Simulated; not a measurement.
Base system: Au in the fcc (Cu type) structure (space group Fm-3m, No. 225; relaxed with 0.1 eV smearing).

```xyz
1
Lattice="0.0000 2.0789 2.0789 2.0789 0.0000 2.0789 2.0789 2.0789 0.0000" Properties=species:S:1:pos:R:3 pbc="T T T"
Au     0.0000     0.0000     0.0000
```

Cartesian axes are those of the cell as printed.

All numbers come from PBE, no SOC.

Modification: uniaxial strain ε_zz = −3.00 %, all other strain components held at zero; the atoms relax in the strained cell.

Question: Predict the stress tensor and what it implies for the stiffness.

Answer: Stress of the strained cell less that of the base (GPa, compression positive):
```
    4.5     0.0     0.0
    0.0     4.5     0.0
    0.0     0.0     5.0
```

Then −Δσ_ii/ε with ε = -0.0300 gives secant stiffness values (nonlinear terms included at this strain): C33 ≈ 168 GPa, C13 ≈ 150 GPa and C23 ≈ 150 GPa.

As a check, the harmonic strain energy −½ V₀ Δσ:ε is 8.5 meV/atom; the computed energy rise is 8.2 meV/atom.

Whether these cells are dynamically stable was not tested.
